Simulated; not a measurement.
# an ordered model of crystalline InGaZnO4 (ordered Ga and Zn layers): the defect H interstitial started on O

Method: PBE, PAW (plane waves to 420 eV). The supercell holds 189 host sites (3×3×1 repeats of a cell of 21 atoms), with a 2×2×1 Γ-centred k-point sampling for the final energies. Site at the start: bound to O(4), open side. Finite-size correction: monopole term and site-potential alignment. Dielectric constants: PBE linear response of the host. Host gap at this level: 1.11 eV. These values are not converged in cell size to better than tenths of an eV. Levels are measured in PBE's own, too narrow, gap. Spin–orbit coupling is left out, which matters little for this oxide's band edges (O 2p and cation s states). Each state is the lowest found from its start.

The name describes the start; the neighbours show where the atoms ended.

Charges with a result: +1, 0, −1. Others weren't obtained, and one of them could lie lower, also by skipping a charge.

| charge | moment (μB) | point group | largest move off a lattice site (Å) | neighbours of the last H atom of the defect at the end (Å) | image correction with alignment (eV) |
|---|---|---|---|---|---|
| +1 | not spin-polarised | C3v | 0.47 | O 0.98, O 2.25, O 2.25, O 2.25, Zn 2.25, Zn 2.25, Zn 2.25 | 0.08 |
| 0* | quenched | – | 0.47 | O 0.98 | – |
| −1* | not spin-polarised | – | 0.47 | O 0.98 | – |

* At this level the carrier isn't localised at the defect: at charge 0 electrons occupy the conduction band; at charge −1 electrons occupy the conduction band. Such a state is shallow or no state of the defect, and this cell gives it no level.

Point groups are those of the whole cell at tolerances of 0.03 and 0.1 Å ("near" where only the looser one holds); none is given for unsettled states.

Starting moments that weren't kept: charge 0 began with 1 μB and ended with 0.0.

No other site or start that was run ended lower by more than 0.1 eV.

Flagged in the runs: a doubtful potential alignment, a host whose relaxation on this sampling wasn't shown to rest, a strain field that reaches the edge of the cell.
